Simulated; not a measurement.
# Carrier properties of MgS (R-3m)

Given:

```
MgS
1.0
   -0.01603     2.57936     2.57936
    2.57936    -0.01603     2.57936
    2.57936     2.57936    -0.01603
Mg S
1 1
Cartesian
  0.00000   0.00000   0.00000
  2.57135   2.57135   2.57135
```

These are PBEsol with spin-orbit coupling, rigid bands (plane waves, PAW) values and carry that method's errors. Condition of this run: uniaxial stress along [111] of 1 GPa (compression positive) (the target of the relaxation). How the cell was made: cell and atoms relaxed with PBEsol, then loaded as said.

The band gap is 2.66 eV, the electron conductivity mass (300 K, dilute) comes out as 0.35 mₑ and the hole conductivity mass (300 K, dilute) is 1.53 mₑ. Both masses are plain means over the principal axes of the mass tensor, not harmonic means; holes are much lighter along [111] than across it. The effective density of states N_c (300 K) is 1.7e19 cm⁻³. The effective density of states N_v (300 K) comes out as 4.2e19 cm⁻³ and the density-of-states mass, electrons comes out as 0.77 mₑ. The density-of-states mass, holes is 1.40 mₑ. The Seebeck coefficient, n-type 1e19 cm⁻³, 300 K is -261 μV/K, the best n-type power factor at 300 K for τ = 10 fs (along a Cartesian axis; densities from 1e16 to 1e21 cm⁻³ tried, whether or not they can be reached) is 7.3 μW/(cm·K²) at 1e20 cm⁻³ and the Seebeck coefficient, p-type 1e19 cm⁻³, 300 K is 391 μV/K.

Rigid bands; masses and Seebeck coefficients take one relaxation time τ for all states and one kind of carrier; polarons and phonon drag are left out.
